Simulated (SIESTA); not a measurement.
Input and output of a self-consistent single point for SnTe (I4mm, 2 atoms in the cell) (SIESTA).

Computed with GGA PBEsol, numerical atomic orbitals DZP, PseudoDojo PBEsol standard norm-conserving potentials (rewritten from UPF to PSML) run with SIESTA.

```
CELL_PARAMETERS angstrom
      0.00000     3.14420     3.14420
      3.14420     0.00000     3.14420
      3.14420     3.14420     0.00000
ATOMIC_POSITIONS crystal
  Sn 0.00795 0.00795 0.99205
  Te 0.50000 0.50000 0.50000
```

Reference input (self-consistent single point, DFT, GGA PBEsol, numerical atomic orbitals DZP, PseudoDojo PBEsol standard norm-conserving potentials (rewritten from UPF to PSML)): XC.functional = GGA; XC.authors = PBEsol; potentials = PseudoDojo PBEsol standard; PAO.BasisSize = DZP; PAO.EnergyShift = 0.01 Ry; MeshCutoff = 350 Ry; kgrid.MonkhorstPack = 3 3 3; OccupationFunction = FD; ElectronicTemperature = 10 meV; MaxSCFIterations = 150; SCF.Mixer.Method = Pulay; SCF.Mixer.Weight = 0.25. This run's input differs from it in these lines:

```diff
@@ -25,3 +25,3 @@
 PAO.BasisSize                DZP
-PAO.EnergyShift              0.01 Ry
+PAO.EnergyShift              0.0005 Ry
 MeshCutoff                   350 Ry
```

Output, abridged:

```
        iscf     Eharris(eV)        E_KS(eV)     FreeEng(eV)     dDmax    Ef(eV) dHmax(eV)
   scf:    1    -4984.158263    -4987.133500    -4987.133500  0.436795 -4.636524  1.351361
   scf:    2    -4987.217687    -4987.180616    -4987.180616  0.045358 -4.531803  0.706217
   scf:    3    -4987.199202    -4987.192956    -4987.192956  0.040555 -4.513896  0.200515
   scf:    4    -4987.193965    -4987.193535    -4987.193535  0.012359 -4.646690  0.014371
   scf:    5    -4987.193456    -4987.193523    -4987.193523  0.004467 -4.640522  0.027176
   scf:    6    -4987.193573    -4987.193556    -4987.193556  0.001559 -4.648415  0.002538
   scf:    7    -4987.193556    -4987.193556    -4987.193556  0.000079 -4.648678  0.001026
   scf:    8    -4987.193556    -4987.193556    -4987.193556  0.000048 -4.648865  0.000286
SCF Convergence by DM+H criterion
max |DM_out - DM_in|         :     0.0000478256
max |H_out - H_in|      (eV) :     0.0002864958
SCF cycle converged after 8 iterations

Using DM_out to compute the final energy and forces

siesta: E_KS(eV) =            -4987.1936

siesta: E_KS - E_eggbox =     -4987.1936

siesta: Atomic forces (eV/Ang):
     1    0.000001    0.000001    0.020758
     2   -0.000001   -0.000001   -0.020783
   Tot   -0.000000   -0.000000   -0.000025
   Max    0.020783
   Res    0.011992    sqrt( Sum f_i^2 / 3N )
   Max    0.020783    constrained

Stress tensor Voigt[x,y,z,yz,xz,xy] (kbar):      -15.62      -15.62      -16.90       -0.20       -0.20       -0.20
(Free)E + p*V (eV/cell)    -4986.5711
Target enthalpy (eV/cell)    -4987.1936

siesta: Program's energy decomposition (eV):
siesta: FreeEng =     -4987.193556

   [... lines left out ...]
siesta: Cell volume =         62.167082 Ang**3
siesta:          16.04324248         16.59541997  kBar
   [... lines left out ...]
               5dxz    5dx2-y2
   2 16.335   1.936  -0.003   1.105   1.096   1.105   0.169   0.174   0.169
              2.001   2.001   1.999   2.001   1.999   0.073   0.073   0.183

              0.073   0.183

mulliken: Qtot =       30.000

Mulliken Atomic Populations:
Atom #   charge [q] valence [e]  Species
     1     0.335261   13.664739  Sn
     2    -0.335261   16.335261  Te
 Total    -0.000000
```

The run converged in 8 iterations. Against the reference run the free energy falls by 767 meV/atom, the pressure goes from 0.92 to 1.60 GPa, the largest force goes from 0.007 to 0.021 eV/Å with its direction reversed (on Sn from −z to +z) and the gap on the mesh goes from 1.581 to 1.596 eV. The 3×3×3 mesh misses the L point, where rock-salt SnTe has its narrow gap, so these mesh gaps are far wider than the true band gap.

The starting cell has typed, rounded lattice constants, without a prior relaxation at this level. Its lattice was rescaled by up to half a per cent. One atom was moved a little off its site on purpose. Spin-orbit coupling is off. Values carry the incompleteness of an atom-centred basis.

Cost on one core of a shared machine: roughly 80 s.
